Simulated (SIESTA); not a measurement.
Worked example: self-consistent single point of NiH₂O₂ (P1, 5 atoms in the cell) in SIESTA.

Method: SIESTA 5.4.2 with GGA PBEsol, numerical atomic orbitals DZP, PseudoDojo PBEsol standard norm-conserving potentials (rewritten from UPF to PSML).

The change in words: atoms moved at random. Reference geometry:
```yaml
crystal:
  lattice:
    - [3.12512, 0.00000, 0.00000]
    - [-1.56256, 2.70643, 0.00000]
    - [0.00000, 0.00000, 4.47345]
  atoms:
    - { symbol: Ni, position: [0.00000, 0.00000, 0.00000], spin: 2.0 }
    - { symbol: H, position: [0.33333, 0.66667, 0.55907] }
    - { symbol: H, position: [0.66667, 0.33333, 0.44093] }
    - { symbol: O, position: [0.33333, 0.66667, 0.77512] }
    - { symbol: O, position: [0.66667, 0.33333, 0.22488] }
```
(The spins are starting values, not results.)

Reference input (self-consistent single point, DFT, GGA PBEsol, numerical atomic orbitals DZP, PseudoDojo PBEsol standard norm-conserving potentials (rewritten from UPF to PSML)): XC.functional = GGA; XC.authors = PBEsol; potentials = PseudoDojo PBEsol standard; PAO.BasisSize = DZP; PAO.EnergyShift = 0.01 Ry; MeshCutoff = 400 Ry; kgrid.MonkhorstPack = 6 6 4; OccupationFunction = FD; ElectronicTemperature = 232.09 K; Spin = polarized; DM.InitSpin = [1 +2.00, 2 +0.00, 3 +0.00, 4 +0.00, 5 +0.00]; MaxSCFIterations = 150. This run's input differs from it in these lines:

```diff
@@ -19,7 +19,7 @@
 %block AtomicCoordinatesAndAtomicSpecies
-     0.000000000    0.000000000    0.000000000  1
-     0.333333000    0.666667000    0.559070000  2
-     0.666667000    0.333333000    0.440930000  2
-     0.333333000    0.666667000    0.775120000  3
-     0.666667000    0.333333000    0.224880000  3
+     0.014438000    0.001699000   -0.003391000  1
+     0.311729000    0.657126000    0.547909000  2
+     0.672184000    0.348332000    0.454148000  2
+     0.352647000    0.684554000    0.773528000  3
+     0.649003000    0.308290000    0.227806000  3
 %endblock AtomicCoordinatesAndAtomicSpecies
```

Output, abridged:

```
        iscf     Eharris(eV)        E_KS(eV)     FreeEng(eV)     dDmax    Ef(eV) dHmax(eV)
   scf:    1    -5455.315245    -5474.769248    -5474.776828  0.588863 -1.109167 24.310648
     spin moment: {S} , |S| = {        0.0        0.0    2.20003 }     2.20003
   scf:    2    -5493.213758    -5485.871894    -5485.872569  0.150754 -2.694366  9.663767
     spin moment: {S} , |S| = {        0.0        0.0    2.01063 }     2.01063
   scf:    3    -5489.015383    -5487.740824    -5487.740824  0.074497 -3.533089  3.824525
     spin moment: {S} , |S| = {        0.0        0.0    2.00000 }     2.00000
   [... lines left out ...]
     spin moment: {S} , |S| = {        0.0        0.0    2.00000 }     2.00000
   scf:   14    -5488.108422    -5488.108422    -5488.108422  0.000047 -3.920771  0.002513
     spin moment: {S} , |S| = {        0.0        0.0    2.00000 }     2.00000
   scf:   15    -5488.108424    -5488.108423    -5488.108423  0.000143 -3.920900  0.001478
     spin moment: {S} , |S| = {        0.0        0.0    2.00000 }     2.00000
   scf:   16    -5488.108423    -5488.108423    -5488.108423  0.000049 -3.920872  0.000787
     spin moment: {S} , |S| = {        0.0        0.0    2.00000 }     2.00000
SCF Convergence by DM+H criterion
max |DM_out - DM_in|         :     0.0000486249
max |H_out - H_in|      (eV) :     0.0007874795
SCF cycle converged after 16 iterations

Using DM_out to compute the final energy and forces

siesta: E_KS(eV) =            -5488.1084

siesta: E_KS - E_eggbox =     -5488.1084

siesta: Atomic forces (eV/Ang):
     1   -0.381929   -0.103983    0.169512
     2    0.218583    0.230445    0.799882
     3   -0.117683   -0.280946   -0.966446
     4   -0.125521   -0.416029   -0.665436
     5    0.410597    0.568153    0.665416
   Tot    0.004046   -0.002362    0.002928
   Max    0.966446
   Res    0.484336    sqrt( Sum f_i^2 / 3N )
   Max    0.966446    constrained

Stress tensor Voigt[x,y,z,yz,xz,xy] (kbar):       33.40       73.01      149.75       -6.18       -3.00       -8.55
   [... lines left out ...]
siesta: FreeEng =     -5488.108423
siesta: Cell volume =         37.836118 Ang**3
siesta:         -85.38642248        -66.08567317  kBar
   [... lines left out ...]
              0.004   0.003   0.008   0.003   0.004

mulliken: Qtot =       15.000

Mulliken Atomic Populations:
Atom #   charge [q] valence [e]      Sz [e]  Species
     1     0.446248   17.553752    1.623424  Ni
     2    -0.044383    1.044383    0.009347  H
     3    -0.045013    1.045013    0.010522  H
     4    -0.181824    6.181824    0.179601  O
     5    -0.175028    6.175028    0.177107  O
 Total    -0.000000                2.000000
```

The run converged in 16 iterations. Against the reference run the free energy rises by 9.1 meV/atom, the pressure goes from -2.36 to -8.54 GPa, the largest force goes from 1.314 to 1.013 eV/Å, the gap on the mesh goes from 1.036 to 0.850 eV and the size of the net moment stays at 0.40 μB/atom.

The starting cell comes from a database of computed structures (which also holds hypothetical and non-ambient phases and stackings), without a prior relaxation at this level. For this run, on top of that: atoms moved at random. With one magnetic atom in the cell only a parallel order is possible. Values carry the incompleteness of an atom-centred basis. Most of the pressure of about -9 GPa comes from the moved atoms, since the same cell has -2.36 GPa in the reference geometry; it doesn't measure how far the volume is from equilibrium. Forces in this geometry exceed 1 eV/Å.
